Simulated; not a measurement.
Take W in the bcc (W type) structure (space group Im-3m, No. 229; a = 3.154 Å; relaxed with 0.1 eV smearing) as the base. Axes: x, y, z lie along the cube axes.

Level of theory: PBEsol, without spin-orbit coupling.

Strains are applied to the cell and any free atomic positions relax.

One change was made to it. Results:

The energy increases by 5.8 meV/atom; the shortest interatomic distance rises by 0.0137 Å to 2.745 Å.

Task: Which change produced these results?
(A) uniaxial strain ε_zz = +1.50 %
(B) uniaxial strain ε_zz = −1.50 %
(C) uniaxial strain ε_zz = +2.50 %

Result: A, uniaxial strain ε_zz = +1.50 %. For comparison, the shortest interatomic distance in the other runs: uniaxial strain ε_zz = −1.50 % gives 2.718 Å; uniaxial strain ε_zz = +2.50 % gives 2.755 Å.

Stability against distortions was not tested. The final runs are not spin-polarised.
